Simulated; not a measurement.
Start of a relaxation of (Ti,Nb)C alloy cell NbTiC2 (rock salt start), prepared with a machine-learned potential:

```xyz
16
Lattice="0.0001 4.4271 4.4269 4.4270 0.0000 4.4270 4.4269 4.4271 0.0001" Properties=species:S:1:pos:R:3 pbc="T T T"
Ti     0.0000     0.0000     0.0000
Nb     2.2135     2.2135     0.0000
Ti     2.2135     0.0000     2.2135
Ti     4.4269     2.2135     2.2135
Ti     0.0000     2.2135     2.2134
Nb     2.2135     4.4271     2.2135
Nb     2.2135     2.2135     4.4269
Nb     4.4269     4.4271     4.4269
C      2.2135     2.1850     2.2135
C      4.4599     4.4271     2.1805
C      4.4269     2.1850     4.4269
C      6.6669     4.4271     4.4005
C      2.1870     4.4271     4.4535
C      4.4269     6.6692     4.4269
C      4.3940     4.4271     6.6734
C      6.6404     6.6692     6.6404
```

All values below come from PBE (plane waves to 420 eV, PAW). No spin–orbit coupling; the runs are not spin-polarised. Its k-point mesh 5×5×5, Fermi–Dirac width 0.05 eV.

Held fixed: nothing of the cell; free forces relaxed under 0.03 eV/Å.

Q: What does it relax into, and how much energy is released?

A: The energy falls by 0.034 eV, and the end has space group Imma, which the start had and the run cannot lower.

```xyz
16
Lattice="0.0021 4.4187 4.4122 4.4143 0.0000 4.4143 4.4122 4.4187 0.0021" Properties=species:S:1:pos:R:3 pbc="T T T"
Ti     0.0000     0.0000     0.0000
Nb     2.2061     2.2094     0.0010
Ti     2.2071     0.0000     2.2071
Ti     4.4132     2.2094     2.2082
Ti     0.0010     2.2094     2.2061
Nb     2.2071     4.4187     2.2071
Nb     2.2082     2.2094     4.4132
Nb     4.4143     4.4187     4.4143
C      2.2071     2.1922     2.2071
C      4.4278     4.4187     2.1936
C      4.4143     2.1922     4.4143
C      6.6394     4.4187     4.3963
C      2.1891     4.4187     4.4322
C      4.4143     6.6453     4.4143
C      4.4007     4.4187     6.6350
C      6.6214     6.6453     6.6214
```
